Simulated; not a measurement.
Alloy series in CuI

The reference is CuI in the zinc blende structure (space group F-43m, No. 216).

```
CuI
1.0
    0.00000     3.03891     3.03891
    3.03891     0.00000     3.03891
    3.03891     3.03891     0.00000
I Cu
1 1
Direct
  0.75000   0.75000   0.75000
  0.00000   0.00000   0.00000
```

The other end (x = 1) is CuCl in the zinc blende structure (space group F-43m, No. 216): 19.94 Å³/atom, gap 0.52 eV.

Cl replaces a fraction x of I; each row is one arrangement (x, atoms in the cell, starting space group or random), fully relaxed.

Level of theory: PBE (PAW, without spin-orbit coupling), earlier PAW set.

```csv
change,electron mass,band gap,density,shortest interatomic distance,mixing energy
base,0.15 mₑ (at Γ),1.10 eV,5.63 g/cm³,2.632 Å,–
"x(Cl) = 0.25, 8 atoms, P-43m",0.17 mₑ (at Γ),0.87 eV,5.34 g/cm³,2.432 Å,+19 meV/atom
"x(Cl) = 0.5, 4 atoms, R3m",0.19 mₑ (at Γ),0.51 eV,4.97 g/cm³,2.332 Å,+37 meV/atom
"x(Cl) = 0.75, 8 atoms, Pmm2",–,…,4.63 g/cm³,…,…
"x(Cl) = 0.75, 8 atoms, Amm2",0.20 mₑ (at Γ),0.48 eV,4.60 g/cm³,2.333 Å,+25 meV/atom
```

Q: Fill in the withheld entries from the trend.

A: 
- x(Cl) = 0.75, 8 atoms, Pmm2, band gap: 0.58 eV
- x(Cl) = 0.75, 8 atoms, Pmm2, shortest interatomic distance: 2.361 Å
- x(Cl) = 0.75, 8 atoms, Pmm2, mixing energy: +17 meV/atom

Each cell is one ordered arrangement of few atoms, which overstates ordering effects compared with a random alloy. Spin-orbit coupling, missing from the scalar runs, can matter with I. Effective masses come from finite differences of ±0.01 Å⁻¹. Whether these cells are dynamically stable was not tested. No Hubbard U is applied. All final runs are without spin polarisation.
